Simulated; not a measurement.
Surface energy of the HfN(100) slab, the mean of its two faces: levels of theory

Subject: the surface energy of the HfN(100) slab, the mean of its two faces. Reaction: 4 HfN (rock salt) → cell A.

A: a slab of HfN (rock salt, Fm-3m) cut along (100), 8 atoms, oblique cell of 3.22 × 4.55 Å (10.3 Å²), symmetry P4/nmm, 6.9 Å thick under 16 Å of vacuum, in-plane vectors held at the crystal's; planes from bottom to top: HfN × 4; all atoms within 0.5 Å of the crystal's sites, so no reconstruction; partly filled levels (a metallic host or states in the gap) with PBE; spin state with PBE: run without spin.

The program with PAW potentials; structures come from PBE relaxations, nuclei static, no net charge. The program runs with its PAW set soft_1. Other levels take these structures. The lattices are those relaxed with PBE, so at other levels the solids can be strained, which adds to the spread. A dispersion term (D3(BJ), or D4 for r2SCAN) was computed beside these levels and is taken off wherever the name lacks it. The runs are scalar-relativistic, without spin-orbit coupling.

```json
[
 {"Functional": "PBE", "value (J/m²)": "1.52"},
 {"Functional": "PBE+D3(BJ)", "value (J/m²)": "2.13"},
 {"Functional": "LDA", "value (J/m²)": "1.99"},
 {"Functional": "PBEsol", "value (J/m²)": "(withheld)"},
 {"Functional": "RPBE", "value (J/m²)": "1.29"},
 {"Functional": "r2SCAN+D4", "value (J/m²)": "1.92"}
]
```

Task: Some entries are withheld; supply them.

Result: 
- PBEsol, value (J/m²): 1.81

The levels span 0.84 J/m², from RPBE (1.29) to PBE+D3(BJ) (2.13).

Rough cost of one single point on cell A, against PBEsol's on the same shared machine and with each level's own mesh and cutoff: r2SCAN about 2 times.
